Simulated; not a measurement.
The reference is Zr in the hcp (Mg type) structure (space group P6_3/mmc, No. 194; a = 3.230 Å, c = 5.179 Å; relaxed with 0.1 eV smearing). Axes: x lies along a and z along c of the hexagonal cell.

Computed with DFT with PBE, PAW potentials and a 420 eV plane-wave cutoff, scalar-relativistic without spin-orbit coupling.

Base values:

```
Property   Result
--------  -------
Pressure  0.0 GPa
```

Perturbation: uniaxial strain ε_xx = −3.00 %, all other strain components held at zero, atoms relaxed at fixed cell.

### Question
What does the calculation give for the pressure and energy relative to the base after the change?

### Answer
The pressure (mean of the normal stresses, compression positive) goes from zero to 2.8 GPa; the energy rises by 9.2 meV/atom.

No phonon test of stability was made. The final runs are not spin-polarised.
